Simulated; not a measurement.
Worked example: self-consistent single point of BaZrO3 (P1, 5 atoms in the cell) in the unnamed code.

Computed with PBEsol, PAW files made with PBE (plane waves; the unnamed code).

The change in words: atoms moved at random. Reference geometry:
```yaml
crystal:
  lattice:
    - [4.21239, 0.00000, 0.00000]
    - [0.00000, 4.21239, 0.00000]
    - [0.00000, 0.00000, 4.21239]
  atoms:
    - { symbol: Ba, position: [0.00000, 0.00000, 0.00000] }
    - { symbol: Zr, position: [0.50000, 0.50000, 0.50000] }
    - { symbol: O, position: [0.50000, 0.00000, 0.50000] }
    - { symbol: O, position: [0.00000, 0.50000, 0.50000] }
    - { symbol: O, position: [0.50000, 0.50000, 0.00000] }
```

Reference input (self-consistent single point, DFT, PBEsol, plane waves, PAW files made with PBE): kpoints.mp_grid.grid = 8 8 8; hamiltonian.xc = pbesol; hamiltonian.pseudopotentials = {kind: paw} (the program's default PAW files); scf.occupations.method = fermi_dirac; scf.occupations.width = 0.05 eV. This run's input differs from it in these lines:

Unnamed-code input:
```diff
@@ -6,7 +6,7 @@
   atoms:
-    - { symbol: Ba, position: [0.000000, 0.000000, 0.000000] }
-    - { symbol: Zr, position: [0.500000, 0.500000, 0.500000] }
-    - { symbol: O, position: [0.500000, 0.000000, 0.500000] }
-    - { symbol: O, position: [0.000000, 0.500000, 0.500000] }
-    - { symbol: O, position: [0.500000, 0.500000, 0.000000] }
+    - { symbol: Ba, position: [0.012141, 0.007006, -0.005271] }
+    - { symbol: Zr, position: [0.508891, 0.501584, 0.507922] }
+    - { symbol: O, position: [0.488054, 0.003994, 0.490770] }
+    - { symbol: O, position: [-0.011125, 0.504453, 0.502246] }
+    - { symbol: O, position: [0.502039, 0.482963, 0.004332] }
 kpoints:
```

The program printed (abridged):

```
SCF iter   1: F=—  HF=-11683.404860 eV  |F-HF|=—  |Δ(HF+E_count)|=         —  Δρ=6.07e-2  dr2=1.92e0  ethr=3.10e-3  ⟨swp⟩=8.8  Hψ=37612  notcnv=0
all-band conjugate gradients solve this SCF's bands
preconditioner: auto → Resta (q_TF=auto, 2.458 Å⁻¹)
SCF iter   2: F=—  HF=-11683.139992 eV  |F-HF|=—  |Δ(HF+E_count)|=   2.65e-1  Δρ=2.38e-2  dr2=4.62e-1  ethr=3.10e-3  ⟨swp⟩=2.9  Hψ=12235  notcnv=0  defer=256
   [... lines left out ...]
SCF iter   5: F=—  HF=-11683.115703 eV  |F-HF|=—  |Δ(HF+E_count)|=   1.86e-3  Δρ=4.01e-4  dr2=8.79e-5  ethr=5.23e-6  ⟨swp⟩=2.1  Hψ=10217  notcnv=0  defer=256
SCF iter   6: F=—  HF=-11683.115822 eV  |F-HF|=—  |Δ(HF+E_count)|=   1.19e-4  Δρ=4.11e-4  dr2=1.01e-4  ethr=2.20e-7  ⟨swp⟩=2.0  Hψ=10348  notcnv=0  defer=255
SCF iter   7: F=—  HF=-11683.115805 eV  |F-HF|=—  |Δ(HF+E_count)|=   1.71e-5  Δρ=6.45e-5  dr2=2.79e-6  ethr=2.20e-7  ⟨swp⟩=2.0  Hψ=10051  notcnv=0  defer=255
SCF iter   8: F=-11683.115806 eV  HF=-11683.115806 eV  |F-HF|=9.54e-9  |Δ(HF+E_count)|=   5.89e-7  Δρ=1.03e-5  dr2=8.70e-8  ethr=2.50e-10  ⟨swp⟩=10.8  Hψ=35732  notcnv=0
SCF 1 converged in 8 iterations: F = -11683.115806 eV  dr2 = 8.70e-8
Free energy (F): -11683.115806 eV
Internal energy: -11683.115806 eV  (E = F + TS)
E sigma→0 (E₀):  -11683.115806 eV
Fermi energy:    11.092365 eV
--- Forces (eV/Å), atoms counted from 1 ---
  atom   1  Ba    -0.05551988    -0.00690321     0.21407609
  atom   2  Zr    -0.33965260     0.06838756    -0.27554974
  atom   3  O     -0.04329133    -0.29906457     0.19166133
  atom   4  O      0.59932150     0.02793547     0.08604365
  atom   5  O     -0.16088300     0.20965936    -0.21626669
--- Stress (GPa, compression-positive) ---
       -2.253813       0.132809      -0.053680
        0.132809      -3.577980      -0.069044
       -0.053680      -0.069044      -3.424705
  P = ⅓ Tr σ = -3.0855 GPa (-30.855 kbar)
  The stress holds the Pulay correction. Without it, at fixed plane waves, as pw.x and ABINIT print it: P = -3.4003 GPa
```

The run converged in 8 iterations. Against the reference run the free energy rises by 8.3 meV/atom, the pressure goes from -3.51 to -3.09 GPa, the largest force goes from 0.000 to 0.606 eV/Å and the gap on the mesh goes from 3.131 to 3.170 eV.

The starting cell comes from a database of computed structures (which also holds hypothetical and non-ambient phases and stackings), without a prior relaxation at this level. For this run, on top of that: atoms moved at random. With a pressure of about -3 GPa the cell is away from its equilibrium volume at this level. The unnamed code's pressure includes its estimate of the finite-basis (Pulay) stress.

Cost on one core of a shared machine: roughly 40 s.
